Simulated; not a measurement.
BeTe (zinc blende type) under epitaxial strain on (111)

In-plane vectors held, the normal and the atoms relaxed at PBE; strains carry about 0.1 % of mesh error. Materials are held in the type named, stable or not.

Values marked by level come from PBE (plane waves to 420 eV, PAW); r2SCAN (plane waves to 500 eV, PAW); PBE with spin-orbit coupling (plane waves to 420 eV, PAW); HSE06 (plane waves to 420 eV, PAW); HSE06 with spin-orbit coupling (plane waves to 420 eV, PAW). Geometries and values that name no level are of the first. Values not marked SOC have no spin–orbit coupling. HSE06 ran on meshes of its own (6×6×2); its edges and gaps are taken over the mesh and over extra points off it, mostly where PBE has its edges.

```
in-plane lattice of  strain a1 (%)  strain a2 (%)  strain along the normal (%)  PBE gap (eV)  HSE06 gap (eV)  HSE06+SOC gap (eV)
-------------------  -------------  -------------  ---------------------------  ------------  --------------  ------------------
ZnS                          -3.89          -3.89                        +1.57          1.61            2.26                   –
Si                           -3.42          -3.42                        +1.37          1.67            2.33                2.01
ZnSe                         +1.22          +1.22                        -0.50          1.98            2.65                2.38
GaAs                         +1.45          +1.45                        -0.57          1.98            2.65                2.38
Ge                           +1.75          +1.75                        -0.66          1.97            2.64                2.38
CdS                          +4.64          +4.64                        -1.67          1.89            2.56                2.34
HgS                          +5.79          +5.79                        -2.05          1.86            2.53                2.31
```
